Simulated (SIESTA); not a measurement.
# How far to go with the cutoff of the real-space grid: Co (P-3m1, 2 atoms in the cell)

```
Co
1.0
    1.26127    -2.18459     0.00000
    1.26127     2.18459     0.00000
    0.00000     0.00000     4.09035
Co
2
Direct
  0.33333   0.66667   0.26222
  0.66667   0.33333   0.75000
```
Moments meant for the start (each program seeds them in its own way; μB, in the order of the atoms Co Co): 2.0 2.0.

Computed with LDA PW92, numerical atomic orbitals DZP, PseudoDojo LDA standard norm-conserving potentials (rewritten from UPF to PSML) (SIESTA).

Base settings: XC.functional = LDA; XC.authors = PW92; potentials = PseudoDojo LDA standard; PAO.BasisSize = DZP; PAO.EnergyShift = 0.005 Ry; MeshCutoff = 350 Ry; kgrid.MonkhorstPack = 5 5 3; OccupationFunction = FD; ElectronicTemperature = 0.1 eV; Spin = polarized.

The second cell is the first with its lattice scaled by 0.98.

The k-point mesh stays at the base's, so the ladder's end is converged at best in this setting alone.

Only quantities that move along the ladder and can be compared are tabulated.

Core times come from one kind of shared machine, to one figure; runs under 30 s give none.

The starting cell has typed, rounded lattice constants, without a prior relaxation at this level. Its lattice was rescaled by up to half a per cent. One atom was moved a little off its site on purpose. The magnetic order is the one reached from the typed start; others were not searched systematically. Values carry the incompleteness of an atom-centred basis. In the base run, with a pressure of about -28 GPa the cell is away from its equilibrium volume at this level. Without a gap this mesh is coarse (it stands for a supercell whose shortest vector is 12 Å).

Steps (MeshCutoff): 140 Ry (148 Ry used); 158 Ry (169 Ry used); 175 Ry (188 Ry used); 210 Ry (214 Ry used); 245 Ry (264 Ry used); 315 Ry (334 Ry used); 350 Ry (381 Ry used); 385 Ry (413 Ry used); 473 Ry (482 Ry used); 525 Ry (593 Ry used); 612 Ry (677 Ry used); 700 Ry (751 Ry used); 840 Ry (856 Ry used).

**Question.** What is the coarsest MeshCutoff that holds the pressure within 0.05 GPa of the last step, with all finer ones?

**Answer.** 700 Ry (751 Ry used); the step before is off by 0.07 GPa. This is scatter of the real-space grid, not a slow approach to a limit: from 245 Ry on the pressure moves between -27.46 and -27.58 GPa without a trend, and several coarser steps lie within the tolerance by themselves.

**Question.** What is the coarsest MeshCutoff that holds the forces within 0.01 eV/Å of the last step, with all finer ones?

**Answer.** 175 Ry (188 Ry used); the step before is off by 0.017 eV/Å.

| MeshCutoff | energy of the compressed cell less the first (meV/atom) | pressure (GPa) | largest difference of a force vector from the last step's (eV/Å) | core time / last (rough) |
|---|---|---|---|---|
| 140 Ry (148 Ry used) | -92.15 | -27.71 | 0.019 | – |
| 158 Ry (169 Ry used) | -91.96 | -27.49 | 0.017 | – |
| 175 Ry (188 Ry used) | -92.03 | -27.50 | 0.009 | – |
| 210 Ry (214 Ry used) | -92.24 | -27.67 | 0.006 | – |
| 245 Ry (264 Ry used) | -92.20 | -27.49 | 0.002 | – |
| 315 Ry (334 Ry used) | -92.24 | -27.46 | 0.003 | – |
| 350 Ry (381 Ry used) | -92.24 | -27.53 | 0.002 | 0.5 |
| 385 Ry (413 Ry used) | -92.22 | -27.54 | 0.003 | – |
| 473 Ry (482 Ry used) | -92.20 | -27.51 | 0.002 | 0.4 |
| 525 Ry (593 Ry used) | -92.31 | -27.48 | 0.002 | 0.7 |
| 612 Ry (677 Ry used) | -92.19 | -27.58 | 0.002 | 0.6 |
| 700 Ry (751 Ry used) | -92.23 | -27.53 | 0.003 | 0.5 |
| 840 Ry (856 Ry used) | -92.23 | -27.51 | 0.000 | 1 |

Left out of this page: 4 runs of the series outside the window shown, repeating another row's setting, or not comparable.
